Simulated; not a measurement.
The reference is GaN in the wurtzite structure (space group P6_3mc, No. 186; a = 3.1831 Å, c = 5.1836 Å).

The change: In replaces 75.0 % of the Ga, ordered in a cell of 8 atoms (starting symmetry Pm) and fully relaxed.

The other end (x = 1) is InN in the wurtzite structure (space group P6_3mc, No. 186): 15.59 Å³/atom, r2SCAN gap 0.07 eV.

Levels (PAW): r2SCAN (500 eV, no SOC); HSE06 (420 eV, spin-orbit coupling left out).

The geometry is relaxed with r2SCAN.

- r2SCAN band gap = 0.34 eV

With HSE06 at the same geometry, the band gap increases by 0.69 eV to 1.03 eV.

Single points use the geometry relaxed with r2SCAN. These are small ordered cells, not random alloys; other orderings at the same x differ. No phonon test of stability was made. A zero or small gap of InN can be the functional's error rather than a property of the material.
